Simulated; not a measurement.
Base system: Mg$_{3}$Sb$_{2}$ (space group P-3m1, No. 164; a = 4.596 Å, c = 7.272 Å). Axes: x lies along a and z along c of the hexagonal cell.

(Cell as relaxed with PBE.)

Levels (PAW, earlier PAW set): PBE (420 eV, no spin-orbit coupling); r2SCAN (500 eV, no spin-orbit coupling).

Each level relaxes its own structure.

```json
[
 {"base": "volume per atom", "PBE": "26.60 Å³", "r2SCAN": "26.21 Å³"},
 {"base": "lattice parameter a", "PBE": "4.596 Å", "r2SCAN": "4.569 Å"},
 {"base": "band gap", "PBE": "0.15 eV", "r2SCAN": "0.61 eV"}
]
```

Modification: biaxial strain +4.31 %, plane normal [001], relaxed out of plane (Cartesian); in-plane vectors clamped, the third vector and the atoms free.

```json
[
 {"quantity": "pressure (mean of the normal stresses, compression positive)", "PBE": "-2.2 GPa", "r2SCAN": "-2.6 GPa"},
 {"quantity": "band gap", "PBE": "zero", "r2SCAN": "0.24 eV"},
 {"quantity": "volume per atom", "PBE": "28.19 Å³", "r2SCAN": "27.88 Å³"}
]
```

PBE's pressure lies 0.4 GPa above r2SCAN's; they disagree on the band gap; PBE's volume per atom lies 0.31 Å³ above r2SCAN's (1.1 %). Neither level is exact; r2SCAN is the comparison here, not a measurement.

With Sb present, leaving out spin-orbit coupling can change the band edges. Whether these cells are dynamically stable was not tested. The final runs are not spin-polarised. A zero or small gap of Mg3Sb2 and Mg3Sb2 under biaxial strain +4.31 %, plane normal [001], relaxed out of plane can be the functional's error rather than a property of the material.
